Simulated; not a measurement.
**WO3: response to strain**

Start from the high-temperature tetragonal phase of WO3 (space group P4/nmm, No. 129; a = 5.343 Å, c = 4.015 Å), in a static calculation; the ground state is a less symmetric, distorted phase. Axes: x, y, z lie along a, b, c of the conventional cell.

Strains are applied to the cell and any free atomic positions relax, with the other cell strains held at zero under uniaxial strain; under stress the whole cell relaxes.

Levels (PAW): PBE (420 eV, no spin-orbit coupling); PBEsol (420 eV, no spin-orbit coupling).

The base cell above is that of PBE; each level relaxes its own structures.

Notes on the quantities. energy relative to the base: free energy F.

```csv
case,"energy relative to the base, PBE","energy relative to the base, PBEsol"
isotropic strain −2.67 %,+51 meV/atom,+57 meV/atom
isotropic strain −0.70 %,+3.3 meV/atom,+3.7 meV/atom
isotropic strain +1.72 %,+18 meV/atom,+20 meV/atom
uniaxial strain ε_yy = −1.82 %,+4.9 meV/atom,+5.0 meV/atom
uniaxial strain ε_zz = +1.31 %,+0.9 meV/atom,+1.4 meV/atom
"uniaxial stress, 0.5 GPa tension along x",+0.1 meV/atom,+0.1 meV/atom
"uniaxial stress, 1 GPa tension along x",+0.2 meV/atom,+0.2 meV/atom
```

The two levels differ by at most about 5.6 meV/atom. They put the cases in the same order.

Stability under load was not tested beyond the relaxation.
